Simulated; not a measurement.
BAs under load (space group I-4m2), PBE with spin-orbit coupling, rigid bands. Condition of this run: biaxial stress in (001) of 6.4 GPa (compression positive) (the target of the relaxation). Band gap 0.86 eV, N_c = 2.37e19 cm⁻³ and N_v = 4.39e18 cm⁻³ at 300 K, conductivity masses along x (a = (0.00, 2.34, 2.41) Å; b = (2.34, 0.00, 2.41) Å; c = (2.34, 2.34, 0.00) Å) of 0.370 mₑ (electrons) and 0.337 mₑ (holes). Take k_BT = 0.02585 eV.

Question: What thermal injection velocity √(2k_BT/πm) limits a ballistic channel along the direction named?

Answer: 8.84e6 cm/s for electrons and 9.27e6 cm/s for holes, a ratio of √(m_h/m_e) = 0.954, for dilute carriers.

Question: A film of it is 8 nm thick, with its normal along the direction named. Estimate the confinement energies in an infinite well.

Answer: ħ²π²/(2m t²) = 0.376 eV·nm²/(m/mₑ × t²) gives 15.9 meV for electrons and 17.4 meV for holes, so the gap would widen to about 0.89 eV. Finite barriers and nonparabolic bands lower this, and with several valleys or bands the heaviest mass along the normal sets the lowest level, not this average.

Question: What built-in voltage has an abrupt junction with N_A = 1e16 and N_D = 1e17 cm⁻³, all dopants ionised?

Answer: V_bi = E_g/e − (k_BT/e) ln(N_c N_v/(N_A N_D)) = 0.86 − 0.02585 × 11.55 = 0.56 V, for the computed gap.

Rigid bands with the computed gap; masses take one relaxation time for all states. Geometry: cell and atoms relaxed with PBEsol.
